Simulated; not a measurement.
# Band edges of diamond-structure Si (Fd-3m) under biaxial stress in the (001) plane

Cell and atoms are relaxed with PBEsol to each stress (compression positive); bands and masses by r2SCAN with spin-orbit coupling, rigid bands (plane waves, PAW). Strains are changes of length against the unloaded cell.

```
CELL_PARAMETERS angstrom
      0.00000     2.71683     2.71683
      2.71683     0.00000     2.71683
      2.71683     2.71683     0.00000
ATOMIC_POSITIONS crystal
  Si 0.00000 0.00000 0.00000
  Si 0.25000 0.25000 0.25000
```

```tsv
stress (GPa)	strain [001] (%)	strain [100] (%)	gap (eV)	mₑ* [001]	mₑ* [100]	mₕ* [001]	mₕ* [100]
-7.20	-4.30	5.05	closed	-	-	-	-
-3.60	-1.88	2.30	0.348	0.91	0.21	0.25	0.29
-1.80	-0.88	1.10	0.561	0.93	0.21	0.32	0.32
0	0	0	0.745	0.28	0.28	0.35	0.35
1.80	0.82	-1.03	0.619	0.21	0.34	0.32	0.30
3.60	1.59	-2.00	0.494	0.21	0.33	0.28	0.27
5.40	2.33	-2.94	0.372	0.21	0.33	0.27	0.26
```

[001] is the normal of the loaded plane; [010] strains as [100]. Masses are conductivity masses at 300 K in electron masses. Closed means a gap under a few hundredths of an eV.

### Question
From the two loads next to zero, find the biaxial modulus and the ratio of out-of-plane to in-plane strain.

### Answer
Between -1.80 and 1.80 GPa the strain along [100] changes by -2.13 % and that along [001] by 1.70 %. The modulus is 3.60/0.0213 = 169 GPa and the ratio of the strains -0.80 (PBEsol, atoms relaxed). For a cubic (001) plane the ratio is −2C₁₂/C₁₁ and the modulus C₁₁ + C₁₂ − 2C₁₂²/C₁₁, which gives C₁₁ ≈ 156 GPa and C₁₂ ≈ 62 GPa.

### Question
Is the response still linear at the largest tension?

### Answer
The modulus predicts 4.26 % at -7.20 GPa; the table has 5.05 %, so the crystal is softer there.

### Question
How fast does the gap move on either side of zero load?

### Answer
Under tension, (0.561 − 0.745) eV over -1.80 GPa = 102 meV/GPa, or about -17 eV per unit strain; under compression, (0.619 − 0.745) eV over 1.80 GPa = -70 meV/GPa, or about 12 eV per unit strain. The two slopes part by 172 meV/GPa; gaps are resolved to about 0.01 eV, which allows 11 meV/GPa, so they differ, even in sign: the gap has a turning point near zero load. The gap closes at -7.20 GPa at this level.

### Question
Take the carrier density and the relaxation time as fixed, so that ρ ∝ m*. What gauge factor (Δρ/ρ)/ε follows for current along [100] at the loads next to zero?

### Answer
electrons at -1.80 GPa: (0.21/0.28 − 1)/0.0110 ≈ -23; electrons at 1.80 GPa: (0.34/0.28 − 1)/-0.0103 ≈ -21; holes at 1.80 GPa: (0.30/0.35 − 1)/-0.0103 ≈ 14. These are means over a finite load; the small-strain gauge factor differs, most where the load has already emptied the upper valleys or bands. Carriers and loads whose mass moves by under 12 % aren't resolved and aren't listed. The change of shape, which adds a term of order 1 to 2, and that of the scattering between valleys or bands are left out.

Masses are those of dilute carriers in rigid bands with one relaxation time, without polarons. Third decimals of gaps are kept for the arithmetic. Every relaxation keeps the diamond-structure phase (space group I4_1/amd under this load), so a transition, a distortion that breaks the symmetry or fracture can't show. The smearing differs between some rows.
